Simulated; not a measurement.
Levels about the gap of amorphous In$_{24}$O$_{37}$Na$_{2}$ (63 atoms in a cell of 891 Å³, 6.33 g/cm³; zone centre alone, so wide bands show as single levels with stretches between that a denser mesh fills), at the geometry that PBE relaxed, where it gives 0.1 GPa on a denser mesh. The participation number counts the atoms over which a state spreads; weights are charges in smoothed Voronoi cells. The levels come from a single point, so bond lengths are those of that geometry. Method of the levels: PBE, scalar-relativistic without spin-orbit coupling. Sampling: the zone centre alone; Fermi-Dirac width 0.02 eV; no spin polarisation. At PBE the levels at the filled edge of the gap are localised (band-tail or defect states). The spacing across the gap is well above the smearing width, but it is a value of this cell at the zone centre alone.

It comes from a melt-quench run on a machine-learned potential (CHGNet), relaxed afterwards by DFT. O atoms were pushed apart under 1.9 Å during the dynamics, to hinder bonds among them. The hot cell started wider than the set density and was brought back towards it in steps. It is the lowest in DFT energy of 2 quenches. It is a model cell: composition and starting density were chosen by hand, and all elements were melted together. No dispersion term was used. Its density started from a set value of 6.32 and ended at 6.33 g/cm³. The quench (nominally 330 K/ps over its main leg) was far faster than any real one, so the model tends to hold more defects than a real film. One small periodic cell is one sample of the glass; other quenches scatter about these values. Volume and shape were free in the relaxation.

```
E - E(highest filled), eV  filling  participation number        largest on  weight O  weight In  weight Na
-------------------------  -------  --------------------  ----------------  --------  ---------  ---------
-0.39                       filled                  18.9   O, 3 neighbours      0.93       0.06       0.00
-0.31                       filled                  11.3   O, 3 neighbours      0.95       0.05       0.00
-0.26                       filled                   9.6   O, 3 neighbours      0.94       0.06       0.00
-0.22                       filled                  11.3   O, 3 neighbours      0.94       0.05       0.01
-0.21                       filled                  17.0   O, 4 neighbours      0.93       0.07       0.00
-0.16                       filled                  14.2   O, 5 neighbours      0.94       0.05       0.01
0.00                        filled                   5.5   O, 3 neighbours      0.94       0.06       0.01
0.38                         empty                  57.2   O, 3 neighbours      0.56       0.41       0.02
3.26                         empty                  40.3  In, 5 neighbours      0.62       0.37       0.01
3.36                         empty                  33.3  In, 5 neighbours      0.61       0.39       0.01
3.46                         empty                  33.6  In, 5 neighbours      0.61       0.39       0.01
3.48                         empty                  38.0  In, 6 neighbours      0.63       0.36       0.00
3.71                         empty                  44.8  In, 6 neighbours      0.61       0.38       0.01
3.76                         empty                  47.3  In, 5 neighbours      0.62       0.37       0.01
```

Most localised among these is the filled level at +0.00 eV, on a O atom, which has 3 neighbours (In 2.05 Å, In 2.10 Å, Na 2.27 Å).
